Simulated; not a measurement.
Input:

End structure of a constructed model of the (100) surface of germanium, top plane replaced by bridging O, 1x1 (bottom of the slab: dihydride, held):

```xyz
10
Lattice="4.0729 0.0000 0.0000 0.0000 4.0729 0.0000 0.0000 0.0000 26.5000" Properties=species:S:1:pos:R:3 pbc="T T T"
Ge     2.0365     0.0000     9.1587
Ge     2.0365     2.0365    10.5987
Ge     0.0000     2.0365    12.0343
Ge     0.0000     0.0000    13.4651
Ge     2.0365     0.0000    14.9225
Ge     2.0365     2.0365    16.3283
Ge     0.0000     2.0365    17.7279
O      0.0000     0.0000    18.0540
H      3.2426     0.0000     8.1536
H      0.8304     0.0000     8.1536
```

Model: 10-atom slab, 10.2 Å thick at the start with caps and adatoms (thin: gaps and levels are the slab's own), 7x7x1 mesh, Fermi-Dirac 0.025 eV, dipole correction, single point; on the structure that PBE left under its start's symmetry; no spin (in PBE a spin-polarised start ends no clearly lower), no spin-orbit, no U. The slab shows no gap on its mesh. It is one candidate, not shown to be the stable structure of the face.

Problem. What is the computed work function of the top face (unnamed code with r2SCAN, at the PBE geometry)?

Solution. 5.32 eV
